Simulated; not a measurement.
Take TaN (space group P-6m2, No. 187; a = 2.9362 Å, c = 2.8849 Å) as the base.

The values are results of r2SCAN/PAW, no SOC, earlier PAW set, not measurements.

Before the change:

| Item | Result |
|---|---|
| Pressure | 0.0 GPa |

The change: the cell is scaled by 0.9733 in all directions, atoms relaxed at fixed cell.

What does the calculation give for the energy relative to the base and pressure after the change?

The energy goes up by 85 meV/atom; the pressure (mean of the normal stresses, compression positive) goes from zero to 34.9 GPa.

The mesh was chosen for an insulator and is coarse for the gapless case. The cells carry an imposed strain or load. Whether these cells are dynamically stable was not tested. The final runs are not spin-polarised. This is not the structure that TaN has at room temperature and ambient pressure.
